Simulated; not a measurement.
Take V3Si in the A15 (Cr3Si type) structure (space group Pm-3n, No. 223) as the base.

```xyz
8
Lattice="4.7012 0.0000 0.0000 0.0000 4.7012 0.0000 0.0000 0.0000 4.7012" Properties=species:S:1:pos:R:3 pbc="T T T"
V      1.1753     0.0000     2.3506
V      3.5259     0.0000     2.3506
V      0.0000     2.3506     1.1753
V      0.0000     2.3506     3.5259
V      2.3506     1.1753     0.0000
V      2.3506     3.5259     0.0000
Si     0.0000     0.0000     0.0000
Si     2.3506     2.3506     2.3506
```

Cartesian axes are those of the cell as printed.

Calculations: PBE, no spin-orbit coupling.

Before the change:

| Quantity | Result |
|---|---|
| Pressure | 0.0 GPa |
| Band gap | zero |

Perturbation: the cell is compressed by 0.94 % along y with no lateral relaxation; the atoms relax in the strained cell.

Predict the new pressure, largest internal atomic displacement, energy relative to the base and band gap.

The pressure (mean of the normal stresses, compression positive) goes from zero to 1.9 GPa; the largest internal atomic displacement amounts to 0.012 Å; the energy rises by 0.9 meV/atom; the band gap is still zero.

Without a gap, meshes like the base's 10×10×10 leave anisotropic stresses uncertain by several tenths of a GPa, and small strain energies with them. Whether these cells are dynamically stable was not tested. Starting moments died away, wholly or in part, for the base; another magnetic solution may exist. The final runs are not spin-polarised.
